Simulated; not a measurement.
# Hypothetical P6_3/mmc SiS2: point defects

Consider a 12-atom supercell of SiS2 in the 2H-MoS2 type structure (space group P6_3/mmc, No. 194; a hypothetical phase, not in the database extracts checked; layered, stacked along the Cartesian z axis) at its relaxed geometry.

```xyz
12
Lattice="4.8145 -2.7796 0.0000 1.6048 2.7796 0.0000 0.0000 0.0000 11.7670" Properties=species:S:1:pos:R:3 pbc="T T T"
Si     4.8145    -0.9265     2.9418
Si     3.2096     1.8531     2.9418
Si     1.6048     0.9265     8.8253
Si     3.2096    -1.8531     8.8253
S      4.8145    -0.9265     7.3694
S      3.2096     1.8531     7.3694
S      1.6048     0.9265     1.4859
S      3.2096    -1.8531     1.4859
S      1.6048     0.9265     4.3976
S      3.2096    -1.8531     4.3976
S      4.8145    -0.9265    10.2811
S      3.2096     1.8531    10.2811
```

One neutral defect a cell, atoms relaxed at fixed cell.

Calculations: PBE-D3(BJ)/PAW, no SOC.

| case | largest displacement of a host atom from its site in the perfect cell | energy gained by relaxation | pressure |
|---|---|---|---|
| perfect supercell | – | – | 0.0 GPa |
| Se on a S site, symmetric start | 1.87 Å | 5.33 eV | 4.5 GPa |
| Si on a S site (antisite), symmetric start | 1.82 Å | 3.09 eV | 7.1 GPa |
| S on a Si site (antisite), symmetric start | 0.14 Å | 0.27 eV | 0.5 GPa |
| H interstitial (started 2.20 Å from the nearest host atom), symmetric start | 1.63 Å | – | 5.2 GPa |
| Si vacancy, symmetric start | 0.48 Å | 2.21 eV | -0.6 GPa |

The cell is small, so the values are those of an ordered compound at a high defect concentration; dilute-limit values will differ. The host is held in this structure only by its symmetry: in the cells with Se, the Si antisite and H, Si atoms in both layers move far from their sites. These rows therefore show mostly the host's own rearrangement, set off by the lowered symmetry, and not a local response to the defect. The 5.33 eV for Se, which has the same valence as S, is no measure of the misfit of Se. The defect started on the symmetric site and kept its symmetry, so it may sit on a saddle. All final runs are without spin polarisation. The program warned that a D3 coordination switch lies within reach, so dispersion energies are less smooth here.
